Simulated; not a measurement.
A self-consistent single point of a (100) slab of hypothetical bcc Ir (4 atoms in the cell) with the unnamed code.

Method: LDA (PW92), default PAW files made with PBE (plane waves; the unnamed code).

```
CELL_PARAMETERS angstrom
      3.04781     0.00000     0.00000
      0.00000     3.04781     0.00000
      0.00000     0.00000    16.57170
ATOMIC_POSITIONS crystal
  Ir 0.00000 0.00000 0.45402
  Ir 0.50000 0.50000 0.36206
  Ir 0.00000 0.00000 0.63794
  Ir 0.50000 0.50000 0.54598
```

Reference input (self-consistent single point, DFT, LDA (PW92), plane waves, default PAW files made with PBE): kpoints.mp_grid.grid = 14 14 1; hamiltonian.xc = lda; hamiltonian.pseudopotentials = {kind: paw} (the program's default PAW files); scf.occupations.method = cold; scf.occupations.width = 0.02 Ry. This run's input differs from it in these lines:

Unnamed-code input:
```diff
@@ -12,3 +12,3 @@
 kpoints:
-  mp_grid: { grid: [14, 14, 1] }
+  mp_grid: { grid: [12, 12, 1] }
 hamiltonian:
@@ -17,3 +17,3 @@
 scf:
-  occupations: { method: cold, width: 0.02 Ry }
+  occupations: { method: cold, width: 0.022 Ry }
 output:
```

Log, with long lists cut:

```
SCF iter   1: F=—  HF=-46647.382829 eV  |F-HF|=—  |Δ(HF+E_count)|=         —  Δρ=1.21e-2  dr2=5.14e-1  ethr=1.77e-3  ⟨swp⟩=7.4  Hψ=5028  notcnv=0
all-band conjugate gradients solve this SCF's bands
preconditioner: auto → LDOS
SCF iter   2: F=—  HF=-46647.373509 eV  |F-HF|=—  |Δ(HF+E_count)|=   9.32e-3  S|Δr|=    0.00e0  Δρ=6.92e-3  dr2=7.31e-2  ethr=7.56e-4  ⟨swp⟩=2.1  Hψ=1711  notcnv=0
   [... lines left out ...]
SCF iter   6: F=—  HF=-46647.356515 eV  |F-HF|=—  |Δ(HF+E_count)|=   9.39e-6  S|Δr|=    0.00e0  Δρ=5.00e-5  dr2=4.35e-6  ethr=3.57e-7  ⟨swp⟩=2.2  Hψ=1745  notcnv=0
SCF iter   7: F=—  HF=-46647.356613 eV  |F-HF|=—  |Δ(HF+E_count)|=   9.74e-5  S|Δr|=    0.00e0  Δρ=1.33e-5  dr2=2.84e-7  ethr=6.39e-9  ⟨swp⟩=2.5  Hψ=2061  notcnv=0
SCF iter   8: F=-46647.356613 eV  HF=-46647.356613 eV  |F-HF|=3.23e-8  |Δ(HF+E_count)|=   4.29e-7  S|Δr|=    0.00e0  Δρ=5.68e-6  dr2=9.19e-8  ethr=1.47e-10  ⟨swp⟩=10.1  Hψ=5515  notcnv=0
SCF 1 converged in 8 iterations: F = -46647.356613 eV  dr2 = 9.19e-8
Stability not checked (fill_not_monotonic)
Free energy (F): -46647.356613 eV
Internal energy: -46647.340041 eV  (E = F + TS)
E sigma→0 (E₀):  -46647.351089 eV
Entropy (-TS):   -0.016572 eV (-4.143 meV/atom)
Fermi energy:    5.657256 eV
--- Forces (eV/Å), atoms counted from 1 ---
  atom   1  Ir     0.00000000     0.00000000    -0.74745231
  atom   2  Ir     0.00000000     0.00000000     0.75649761
  atom   3  Ir     0.00000000     0.00000000    -0.75649761
  atom   4  Ir     0.00000000     0.00000000     0.74745231
--- Stress (GPa, compression-positive) ---
       -9.910806       0.000000       0.000000
        0.000000      -9.910806       0.000000
        0.000000       0.000000      -2.414038
  P = ⅓ Tr σ = -7.4119 GPa (-74.119 kbar)
  The stress holds the Pulay correction. Without it, at fixed plane waves, as pw.x and ABINIT print it: P = -7.4263 GPa
```

The run converged in 8 iterations. Against the reference run the free energy hardly moves (within 1 meV/atom) and the largest force goes from 0.741 to 0.756 eV/Å.

The starting cell was generated: these elements placed on a structure prototype, without a prior relaxation; here it is bcc, a hypothetical phase for iridium, which is fcc in nature. The slab is cut from that crystal, and its faces are unrelaxed. Spin-orbit coupling is off. Spin polarisation is off.
